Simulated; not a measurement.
**What x(In) = 0.75, 8 atoms, P-4m2 does to GaN**

The parent structure is GaN in the zinc blende structure (space group F-43m, No. 216; a = 4.5485 Å).

The other end (x = 1) is InN in the zinc blende structure (space group F-43m, No. 216): 16.09 Å³/atom, gap zero; this end may not be an ambient phase.

It is then changed as follows: a fraction x = 0.75 of the Ga sites is given to In, ordered in a cell of 8 atoms (starting symmetry P-4m2) and fully relaxed.

The values are results of an electronic-structure code, PBE, PAW, cutoff 420 eV, scalar-relativistic without spin-orbit coupling, not measurements. k-mesh 10×10×4 (Γ-centred); smearing 0.05 eV (Fermi–Dirac), for the changed cell.

| quantity | base | changed | shift |
|---|---|---|---|
| volume per atom | 11.76 Å³ | 14.91 Å³ | +3.15 Å³ |
| band gap | 1.54 eV | zero | – |
| mixing energy (to 0.01 eV only: unlike meshes or grids) | – | +0.04 eV/atom | – |
| deviation of the volume from the linear (Vegard-type) interpolation | – | -0.6 % | – |
| mean first-shell distances | – | Ga–N 2.018 Å (end compound 1.970 Å), In–N 2.173 Å (end compound 2.186 Å) | – |

Final structure:

```yaml
crystal:
  lattice:
    - [3.47063, 0.00000, 0.00000]
    - [0.00000, 3.47063, 0.00000]
    - [0.00000, 0.00000, 9.90428]
  atoms:
    - { symbol: N, position: [0.50000, 0.00000, 0.39598] }
    - { symbol: N, position: [0.00000, 0.50000, 0.13177] }
    - { symbol: N, position: [0.50000, 0.00000, 0.86823] }
    - { symbol: N, position: [0.00000, 0.50000, 0.60402] }
    - { symbol: In, position: [0.00000, 0.00000, 0.73650] }
    - { symbol: Ga, position: [0.50000, 0.50000, 0.50000] }
    - { symbol: In, position: [0.00000, 0.00000, 0.26350] }
    - { symbol: In, position: [0.50000, 0.50000, 0.00000] }
```

Cost of the whole job for the changed cell (relaxation, final SCF and bands): about 110 core-seconds (a rough figure).

These are small ordered cells, not random alloys; other orderings at the same x differ. Stability against distortions was not tested. All final runs are without spin polarisation. This is not the structure that GaN has at room temperature and ambient pressure. This is not the structure that InN has at room temperature and ambient pressure. A zero or small gap of In3GaN4 and InN can be the functional's error rather than a property of the material.
